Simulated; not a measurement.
System: KNbO3 (Amm2, No. 38). Method: HSE06 (plane waves, PAW).

Settings: plane-wave cutoff 460 eV, 6×6×6 k mesh, Fermi–Dirac smearing 0.01 eV, no spin polarisation, scalar-relativistic PAW data made under PBE.

Cell (relaxed with PBEsol):

```xyz
5
Lattice="3.9614 0.0000 0.0000 0.0000 2.8427 2.8523 0.0000 -2.8427 2.8523" Properties=species:S:1:pos:R:3 pbc="T T T"
K      1.9807     0.0000     2.9238
Nb     0.0000     0.0000     5.7040
O      0.0000     1.4338     1.6029
O      0.0000    -1.4338     1.6029
O      1.9807     0.0000     0.1917
```

Q: What does this level give for the band gap and smallest direct gap on the k points sampled?

A: 
* **band gap**: 3.32 eV (on the SCF k mesh)
* **smallest direct gap on the k points sampled**: 4.23 eV

Note: cell and atoms aren't relaxed at this level (largest force component 0.35 eV/Å, pressure -0.7 GPa).

Spin–orbit coupling is not included.

Static lattice: no zero-point or thermal effects.

The result took about 90 core-seconds (a rough figure).
